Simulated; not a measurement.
Density of states of AgSb (I4_1md, 4 atoms in the cell).

```xyz
4
Lattice="-1.8685 1.8685 6.3259 1.8685 -1.8685 6.3259 1.8685 1.8685 -6.3259" Properties=species:S:1:pos:R:3 pbc="T T T"
Ag     0.0000     0.0000     9.4889
Ag     0.0000     1.8685     0.0000
Sb     0.0000     0.0000     2.1002
Sb     0.0000     1.8685     5.2632
```

Method: PBE (plane waves, PAW).

SCF settings: kpoints.mp_grid.grid = 6 6 6; hamiltonian.xc = pbe; hamiltonian.pseudopotentials = {kind: paw} (the program's default PAW files); scf.occupations.method = gaussian; scf.occupations.width = 0.1 eV. Keys of the DOS step: output.dos.nscf_kmesh.grid = 9 9 9; output.dos.method = {smearing: {sigma: 0.1}} eV.

The starting cell was generated: these elements placed on a structure prototype, without a prior relaxation; it need not be a known phase or ordering of this composition. Its lattice was rescaled by a random factor within 2.5 % of one. Spin-orbit coupling is off. The run gives no clean gap (levels at the Fermi energy touch, overlap or are partly filled at this smearing), which alone does not show that the compound is a metal.

Total DOS (both spins), as means of the tabulated values in each energy bin; the zero is the program's Fermi level or highest filled level, and the curve is cut to this window:

(E (eV), states/eV/cell): (-7.88, 0.00); (-7.62, 0.00); (-7.38, 0.00); (-7.12, 0.00); (-6.88, 0.00); (-6.62, 0.30); (-6.38, 2.58); (-6.12, 5.84); (-5.88, 4.74); (-5.62, 9.20); (-5.38, 14.1); (-5.12, 17.5); (-4.88, 12.4); (-4.62, 8.65); (-4.38, 3.14); (-4.12, 2.74); (-3.88, 1.95); (-3.62, 1.68); (-3.38, 1.40); (-3.12, 3.38); (-2.88, 2.18); (-2.62, 1.54); (-2.38, 1.65); (-2.12, 2.41); (-1.88, 1.86); (-1.62, 1.71); (-1.38, 1.87); (-1.12, 1.83); (-0.88, 1.61); (-0.62, 1.78); (-0.38, 1.99); (-0.12, 2.03); (0.12, 1.98); (0.38, 1.82); (0.62, 1.34); (0.88, 1.57)

In the two bins next to zero the curve holds about 2.0 states/eV/cell.

Keys are those of the program.
